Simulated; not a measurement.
**Phonons of PbTe (rock salt, Fm-3m) at temperature**

Method: the stochastic self-consistent harmonic approximation in a 3×3×3 supercell, PBE. Spin-orbit coupling is not included. The cell is fixed at its relaxed static size. Melting and transitions to other phases are not modelled. An odd repeat of the supercell leaves out some zone-boundary points, where instabilities often lie. Frequencies in cm⁻¹ at q = (0.00, 0.00, 0.00) (fractions of the primitive reciprocal vectors), each column in ascending order, rows equal in every column written once; i marks an imaginary mode. The auxiliary (Gaussian) frequencies are positive by construction; the free-energy Hessian decides stability. At Γ the LO-TO splitting is left out.

| harmonic | Gaussian 300 K | Hessian 300 K | Gaussian 600 K | Hessian 600 K |
|---|---|---|---|---|
| 5 | 45 | 38 | 57 | 45 |

```json
{
 "pressure at 300 K in this cell": "0.68 ± 0.06 GPa",
 "pressure at 600 K in this cell": "1.25 ± 0.02 GPa",
 "pressure near 300 K by path-integral sampling of the fitted surface": "0.76 GPa",
 "pressure near 600 K by path-integral sampling of the fitted surface": "1.40 GPa",
 "static_pressure": "0.00 GPa",
 "largest statistical error of the Hessian column at 300 K": "2.5 cm⁻¹",
 "largest statistical error of the Hessian column at 600 K": "1.0 cm⁻¹"
}
```

Over all wave vectors of the supercell the softest harmonic mode is 5 cm⁻¹ at q = (0.00, 0.00, 0.00); the softest of the Hessian is 25 cm⁻¹ at q = (0.00, 0.33, 0.33) at 300 K (error under 1; the run's verdict: stable), 24 cm⁻¹ at q = (0.00, 0.33, 0.33) at 600 K (error under 1; the run's verdict: stable).
